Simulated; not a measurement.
Take MoSe$_{2}$ in the 2H-MoS2 type structure (space group P6_3/mmc, No. 194; a = 3.2278 Å, c = 12.3469 Å; layered, stacked along the Cartesian z axis) as the base.

Now apply this change: the layers are restacked (one layer a cell, next layer shifted by a/√3 one way, start R3m; a/√3 is a third of the long diagonal of a hexagonal layer's cell, and shifts in brackets are in units of the in-plane vectors) and relaxed.

Levels (PAW): PBEsol-D3(BJ) (420 eV, no SOC); r2SCAN (500 eV, no spin-orbit coupling); HSE06 (420 eV, no spin-orbit coupling).

One geometry, relaxed with PBEsol-D3(BJ), under each level:

```json
[
 {"level": "PBEsol-D3(BJ)", "band gap": "0.54 eV", "hole mass": "–"},
 {"level": "r2SCAN", "band gap": "___", "hole mass": "___"},
 {"level": "HSE06", "band gap": "1.01 eV", "hole mass": "–"}
]
```

Task: Give the withheld r2SCAN results.

Result: 
- r2SCAN, band gap: 0.68 eV
- r2SCAN, hole mass: 1.7 mₑ along k, 0.58 mₑ across (at T)

Single points use the geometry relaxed with PBEsol-D3(BJ). HSE06 was sampled on its mesh, a few special points and the semilocal edge points, so its gap is an upper bound. Effective masses come from finite differences of ±0.01 Å⁻¹. Along k means along the line from Γ to the band edge. No phonon test of stability was made.
